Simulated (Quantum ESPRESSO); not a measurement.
Input and output of a self-consistent single point for SiO2 (I-42m, 24 atoms in the cell) (Quantum ESPRESSO)

Level of theory: LDA (PZ), GBRV 1.5 ultrasoft (LDA) pseudopotentials (plane waves; Quantum ESPRESSO 7.5).

This input was run:

```fortran
&control
   calculation = 'scf'
   outdir = './work'
   pseudo_dir = './'
   tprnfor = .true.
   tstress = .true.
/
&system
   ibrav = 0
   nat = 24
   ntyp = 2
   ecutwfc = 40
   ecutrho = 200
   occupations = 'fixed'
   nbnd = 72
/
&electrons
   conv_thr = 1.0d-10
   mixing_beta = 0.3
/
ATOMIC_SPECIES
Si    28.0850  si_lda_v1.uspp.F.UPF
O     15.9990  o_lda_v1.2.uspp.F.UPF
CELL_PARAMETERS bohr
  -8.470224922     8.470224922     7.611661873
   8.470224922    -8.470224922     7.611661873
   8.470224922     8.470224922    -7.611661873
ATOMIC_POSITIONS angstrom
Si   -1.838260370    3.919010465    2.563850365
Si   -0.563239535    6.320510370    1.464067635
Si    1.838260370    5.045489535    2.563850365
Si    0.563239535    2.643989630    1.464067635
Si    2.643989630    0.563239535    1.464067635
Si    3.919010465   -1.838260370    2.563850365
Si    6.320510370   -0.563239535    1.464067635
Si    5.045489535    1.838260370    2.563850365
O     0.000000000    2.539911785    0.000000000
O     2.539911785    0.000000000    0.000000000
O     0.000000000    6.424588215    0.000000000
O     6.424588215    0.000000000    0.000000000
O    -1.303527945    1.303527945    6.213788540
O     1.303527945    1.303527945    1.842047460
O     1.303527945   -1.303527945    6.213788540
O     3.178722055    3.178722055   -2.185870540
O    -0.625363520    2.896429950    2.477894595
O    -1.585820050    5.107613520    1.550023405
O     0.625363520    6.068070050    2.477894595
O     1.585820050    3.856886480    1.550023405
O     3.856886480    1.585820050    1.550023405
O     2.896429950   -0.625363520    2.477894595
O     5.107613520   -1.585820050    1.550023405
O     6.068070050    0.625363520    2.477894595
K_POINTS automatic
4 4 4  0 0 0
```

Log, with long lists cut:

```
     Message from routine setup:
     using ibrav=0 with symmetry is DISCOURAGED, use correct ibrav instead
     G-vector sticks info
     --------------------
     sticks:   dense  smooth     PW     G-vecs:    dense   smooth      PW
     Sum        2891    2319    703               104263    74555   12569

     bravais-lattice index     =            0
     lattice parameter (alat)  =      14.1925  a.u.
     unit-cell volume          =    2184.3859 (a.u.)^3
     number of atoms/cell      =           24
     number of atomic types    =            2
     number of electrons       =       128.00
     number of Kohn-Sham states=           72
     kinetic-energy cutoff     =      40.0000  Ry
     charge density cutoff     =     200.0000  Ry
     scf convergence threshold =      1.0E-10
     mixing beta               =       0.3000
     number of iterations used =            8  plain     mixing
     Exchange-correlation= SLA  PZ   NOGX NOGC
                           (   1   1   0   0   0   0   0)

     crystal axes: (cart. coord. in units of alat)
               a(1) = (  -0.596810   0.596810   0.536316 )
               a(2) = (   0.596810  -0.596810   0.536316 )
               a(3) = (   0.596810   0.596810  -0.536316 )

     reciprocal axes: (cart. coord. in units 2 pi/alat)
               b(1) = (  0.000000  0.837787  0.932286 )
               b(2) = (  0.837787  0.000000  0.932286 )
               b(3) = (  0.837787  0.837787  0.000000 )

     ./si_lda_v1.uspp.F.UPF
     Pseudo is Ultrasoft + core correction, Zval =  4.0
     Using radial grid of  899 points,  6 beta functions with:
     Q(r) pseudized with  8 coefficients,  rinner =    0.900   0.900   0.900
                                                       0.900   0.900

     ./o_lda_v1.2.uspp.F.UPF
     Pseudo is Ultrasoft + core correction, Zval =  6.0
     Using radial grid of  737 points,  5 beta functions with:
   [... lines left out ...]
        k(    1) = (   0.0000000   0.0000000   0.0000000), wk =   0.0312500
        k(    2) = (   0.2094468   0.2094468   0.0000000), wk =   0.1250000
        k(    3) = (  -0.4188936  -0.4188936   0.0000000), wk =   0.0625000
        k(    4) = (   0.2094468   0.0000000   0.2330715), wk =   0.2500000
        k(    5) = (   0.4188936   0.2094468   0.2330715), wk =   0.5000000
        k(    6) = (  -0.4188936   0.0000000  -0.4661430), wk =   0.1250000
        k(    7) = (  -0.2094468   0.2094468  -0.4661430), wk =   0.2500000
        k(    8) = (   0.4188936   0.4188936   0.4661430), wk =   0.0625000
        k(    9) = (   0.0000000   0.0000000   0.4661430), wk =   0.0625000
        k(   10) = (  -0.8377872  -0.2094468  -0.2330715), wk =   0.2500000
        k(   11) = (   0.0000000   0.4188936   0.0000000), wk =   0.1250000
        k(   12) = (  -0.6283404  -0.2094468   0.0000000), wk =   0.1250000
        k(   13) = (  -0.8377872  -0.8377872  -0.9322860), wk =   0.0312500

     Dense  grid:   104263 G-vectors     FFT dimensions: (  64,  64,  64)

     Smooth grid:    74555 G-vectors     FFT dimensions: (  60,  60,  60)

     Initial potential from superposition of free atoms

     starting charge     127.9952, renormalised to     128.0000
     Self-consistent Calculation

     iteration #  1     ecut=    40.00 Ry     beta= 0.30
     Davidson diagonalization with overlap
     ethr =  1.00E-02,  avg # of iterations =  3.0

     total energy              =    -595.57172068 Ry
     estimated scf accuracy    <       6.55649992 Ry

     iteration #  2     ecut=    40.00 Ry     beta= 0.30
     Davidson diagonalization with overlap
     ethr =  5.12E-03,  avg # of iterations =  2.0

     total energy              =    -596.14695247 Ry
     estimated scf accuracy    <       0.57154227 Ry

     iteration #  3     ecut=    40.00 Ry     beta= 0.30
     Davidson diagonalization with overlap
     ethr =  4.47E-04,  avg # of iterations =  8.0

     total energy              =    -596.24158492 Ry
     estimated scf accuracy    <       0.09096526 Ry

   [... 8 blocks of this kind left out ...]

     iteration # 12     ecut=    40.00 Ry     beta= 0.30
     Davidson diagonalization with overlap
     ethr =  4.26E-12,  avg # of iterations =  1.8

     total energy              =    -596.25032705 Ry
     estimated scf accuracy    <          2.3E-09 Ry

     iteration # 13     ecut=    40.00 Ry     beta= 0.30
     Davidson diagonalization with overlap
     ethr =  1.83E-12,  avg # of iterations =  2.0
     End of self-consistent calculation

          k = 0.0000 0.0000 0.0000 (  9271 PWs)   bands (ev):

   -18.1547 -17.3706 -17.3706 -17.1455 -16.6866 -16.6866 -16.5242 -16.4858
   -15.8723 -15.7612 -15.7562 -15.7562 -15.7094 -15.7094 -15.6871 -15.6365
    -7.0145  -6.9017  -6.7820  -6.7820  -6.1129  -5.5410  -5.5410  -4.3532
    -4.3148  -4.1775  -4.0203  -4.0203  -3.6318  -3.6318  -3.5666  -3.4146
    -2.7719  -2.0597  -1.9358  -1.9358  -1.7997  -1.6237  -1.5647  -1.1550
    -1.1550  -0.9244  -0.8225  -0.8225  -0.6942  -0.6084  -0.5310  -0.5310
    -0.4481  -0.2030  -0.2030   0.1394   0.1963   0.4420   0.4471   0.4471
     0.5500   0.5500   0.8691   0.9026   1.0838   1.0838   1.0894   1.1364
     7.3347   9.9938  10.3962  10.3962  11.0174  11.0201  11.0359  11.0999

          k = 0.2094 0.2094 0.0000 (  9338 PWs)   bands (ev):

   -18.0778 -17.4497 -17.4441 -17.0716 -16.9514 -16.6748 -16.4535 -16.2601
   -15.8429 -15.7929 -15.7610 -15.7467 -15.7338 -15.7138 -15.6649 -15.6539
    -7.4793  -7.1207  -6.6223  -6.4208  -6.0505  -5.4550  -5.3737  -4.4685
    -4.3228  -4.1578  -4.0829  -3.9759  -3.6447  -3.6427  -3.5482  -3.3616
    -2.6251  -2.0239  -2.0226  -1.8925  -1.8765  -1.6385  -1.5185  -1.2002
    -1.0264  -0.9914  -0.9363  -0.7638  -0.7285  -0.6911  -0.5956  -0.4274
    -0.4262  -0.2055  -0.1551   0.0491   0.0813   0.3125   0.3340   0.4377
     0.4924   0.6828   0.8097   0.9011   1.0559   1.0749   1.2147   1.2545
     7.7307   9.8924  10.1067  10.3126  10.3998  10.7008  10.7983  10.9678

   [... 11 blocks of this kind left out ...]

     highest occupied, lowest unoccupied level (ev):     1.3591    7.3347

!    total energy              =    -596.25032706 Ry
     estimated scf accuracy    <          3.8E-11 Ry

     The total energy is the sum of the following terms:
     one-electron contribution =    -389.67542003 Ry
     hartree contribution      =     257.94900036 Ry
     xc contribution           =    -153.70912892 Ry
     ewald contribution        =    -310.81477846 Ry

     convergence has been achieved in  13 iterations

     Forces acting on atoms (cartesian axes, Ry/au):

   [... lines left out ...]
     atom   12 type  2   force =     0.00653098    0.00000000    0.00000000
     atom   13 type  2   force =     0.01815345   -0.01815345   -0.02314282
     atom   14 type  2   force =    -0.01815345   -0.01815345    0.02314282
     atom   15 type  2   force =    -0.01815345    0.01815345   -0.02314282
     atom   16 type  2   force =     0.01815345    0.01815345    0.02314282
     atom   17 type  2   force =    -0.00111837   -0.02121291    0.02841107
     atom   18 type  2   force =    -0.02121291    0.00111837   -0.02841107
     atom   19 type  2   force =     0.00111837    0.02121291    0.02841107
     atom   20 type  2   force =     0.02121291   -0.00111837   -0.02841107
     atom   21 type  2   force =    -0.00111837    0.02121291   -0.02841107
     atom   22 type  2   force =    -0.02121291   -0.00111837    0.02841107
     atom   23 type  2   force =     0.00111837   -0.02121291   -0.02841107
     atom   24 type  2   force =     0.02121291    0.00111837    0.02841107

     Total force =     0.123163     Total SCF correction =     0.000010

          total   stress  (Ry/bohr**3)                   (kbar)     P=      111.35
   0.00075025  -0.00000000  -0.00000000          110.37       -0.00       -0.00
  -0.00000000   0.00075025  -0.00000000           -0.00      110.37       -0.00
   0.00000000   0.00000000   0.00077036            0.00        0.00      113.32

   JOB DONE.
```

The run converged in 13 iterations.

The starting cell comes from a database of computed structures (which also holds hypothetical and non-ambient phases and stackings), without a prior relaxation at this level. Its lattice was rescaled by a random factor within 2.5 % of one. With a pressure of about 11 GPa the cell is away from its equilibrium volume at this level.

Cost on one core of a shared machine: roughly 7 min.
